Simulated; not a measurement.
**Step by step: formation energy of LiTlH3 (cubic perovskite, Pm-3m) from the elements**

We look at the formation energy of LiTlH3 (cubic perovskite, Pm-3m) from the elements. Reaction: Tl (hcp) + Li (bcc) + 3/2 H2 (gas) → LiTlH3 (cubic perovskite). Negative: the products are lower in energy. The value is per atom of the solid.

LiTlH3 (cubic perovskite, Pm-3m), 5 atoms in the cell; this is a structure built by hand that this text hasn't matched to a measured one. Conventional cell: a = b = c = 4.170 Å, α = β = γ = 90.00°.

The program with PAW potentials; structures come from PBE relaxations, nuclei static, no net charge. The program runs with its default PAW set. Other levels take these structures. The lattices are those relaxed with PBE, so at other levels the solids can be strained, which adds to the spread. A dispersion term (D3(BJ), or D4 for r2SCAN) was computed beside these levels and is taken off wherever the name lacks it. Spin-orbit coupling is left out.

Total energies of the cells in eV, at zero smearing width. They compare only within one column; the weights balance every element.

```tsv
cell	atoms	weight	r2SCAN	PBE+D3(BJ)
LiTlH3 (cubic perovskite)	5	+2	-11709.72363	-11695.08249
Tl (hcp)	2	−1	-22917.16039	-22888.92479
Li (bcc)	1	−2	-205.13307	-204.85535
H2 (gas)	2	−3	-31.88989	-31.74691
```

r2SCAN: 2 × (-11709.72363) − (-22917.16039) − 2 × (-205.13307) − 3 × (-31.88989) = 3.649 eV; dividing by 10 atoms gives 0.36 eV/atom.

PBE+D3(BJ): 2 × (-11695.08249) − (-22888.92479) − 2 × (-204.85535) − 3 × (-31.74691) = 3.711 eV; dividing by 10 atoms gives 0.37 eV/atom.

What follows from the r2SCAN value: A formula unit of LiTlH3 has 5 atoms, so it forms with 0.3649 × 5 = 1.825 eV, or 176.1 kJ/mol at 96.485 kJ/mol per eV.
